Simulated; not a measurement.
Base system: AgCl in the rock salt structure (space group Fm-3m, No. 225; a = 5.6115 Å). Axes: x, y, z lie along the cube axes.

Calculations: PBE (PAW; 420 eV plane waves; no SOC).

Base values:

| Quantity | Result |
|---|---|
| Pressure | 0.00 GPa |
| Smallest direct gap | 2.88 eV |

The change: biaxial strain −1.25 %, plane normal [111], relaxed out of plane (Cartesian); in-plane vectors clamped, the third vector and the atoms free.

Question: What does the calculation give for the pressure after the change?

Answer: The pressure (mean of the normal stresses, compression positive) goes from zero to 0.26 GPa.

Question: What does the calculation give for the smallest direct gap after the change?

Answer: The smallest direct gap rises by 0.03 eV (2.88 eV → 2.91 eV).

Question: Estimate the effect on the ratio −ε⊥/ε∥.

Answer: The ratio −ε⊥/ε∥ comes out as 1.49.

Stability against distortions was not tested.
